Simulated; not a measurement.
The starting structures come from a database of crystals and need not be the phases stable at ambient conditions.

 Where the default PAW files enter, the runs use the earlier of the program's two default sets.

By LDA and PBEsol, the system below comes out a metal.

Input:

```
BiIn
1.0
    4.85884     0.00000     0.00000
    0.00000     5.17545     0.00000
    0.00000     0.00000     4.85884
In Bi
2 2
Cartesian
  2.42942   2.56257   0.00000
  0.00000   2.61288   2.42942
  2.42942   0.00000   2.42942
  0.00000   0.00000   0.00000
```

Space group of this cell: P4/nmm. The cell is taken as given; by PBEsol its mean pressure is -2.6 GPa.

The current runs along the normal of the first two printed vectors, which is the (100) plane of the conventional tetragonal cell (the fourfold axis is the second printed vector). G/A is the ballistic conductance of the perfect crystal per area. All runs by the program, plane waves and PAW, without spin-orbit coupling; the base is PBEsol.

| run | mean pressure (GPa) | G/A, both spins (10¹⁵ S/m²) |
|---|---|---|
| base | -2.6 | 0.79 |
| all lengths scaled by 0.98 | -0.1 | 0.87 |
| all lengths scaled by 1.02 | -4.4 | 0.73 |
| lda in place of pbesol | -3.8 | [?] |
| lengths across the current scaled by 0.98, ions clamped | -1.1 | 0.87 |
| lengths across the current scaled by 1.02, ions clamped | -3.8 | 0.74 |
| lengths along the current scaled by 0.97, ions clamped | -1.4 | [?] |
| lengths along the current scaled by 1.03, ions clamped | -3.6 | [?] |

Fill in the missing entries.


- lda in place of pbesol, G/A, both spins (10¹⁵ S/m²): 0.77
- lengths along the current scaled by 0.97, ions clamped, G/A, both spins (10¹⁵ S/m²): 0.80
- lengths along the current scaled by 1.03, ions clamped, G/A, both spins (10¹⁵ S/m²): 0.80
